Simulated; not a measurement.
A computed series for GaSb: element substitutions

Start from GaSb in the zinc blende structure (space group F-43m, No. 216; a = 6.2141 Å).

Each row replaces one element on all its sites; cell and atoms are relaxed.

Level of theory: PBE, scalar-relativistic without spin-orbit coupling, earlier PAW set.

```tsv
variant	band gap	lattice parameter a
base	zero	6.214 Å
Sb → B	zero	4.942 Å
Sb → P	[?]	[?]
Ga → Zn	zero	6.119 Å
Sb → Co	zero	5.331 Å
```

Problem. What belongs in the blanks?

Solution. 
- Sb → P, band gap: 1.58 eV
- Sb → P, lattice parameter a: 5.507 Å

Spin-orbit coupling, missing from the scalar runs, can matter with Sb. No phonon test of stability was made. As relaxed here, GaB, ZnSb and GaCo are hypothetical phases, not in the database extracts checked. Seeded moments were not kept for Sb → Co. The final runs are not spin-polarised. An odd electron count without spin: ZnSb. The zero or small gap of GaSb may open or grow at a better level of theory.
